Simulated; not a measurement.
SnGe (model structure, started from the 4H type, P6₃mc, No. 186, 8 atoms in the cell): properties by level of theory

```json
[
 {"level (code)": "PBE", "lattice parameter a (Å)": "4.388", "c axis length (Å)": "14.374", "enthalpy of formation (eV/atom)": "0.016"},
 {"level (code)": "PBEsol", "lattice parameter a (Å)": "4.317", "c axis length (Å)": "14.149", "enthalpy of formation (eV/atom)": "0.051"},
 {"level (code)": "PBE-D3(BJ)", "lattice parameter a (Å)": "4.337", "c axis length (Å)": "14.219", "enthalpy of formation (eV/atom)": "0.061"}
]
```

The program's density-functional and Hartree–Fock values are scalar-relativistic unless marked +SOC, with PAW data made under PBE.

The computed numbers hold no vibrational or temperature effects. The enthalpies of formation are taken against β-Sn (white tin, not the low-temperature α phase) and diamond-type Ge, each at the same level.

A model structure was made by putting elements into a prototype or built by hand; it is no filed structure, need not be a known phase, and can be a saddle point held by its symmetry.

The program is a code for electronic structure.
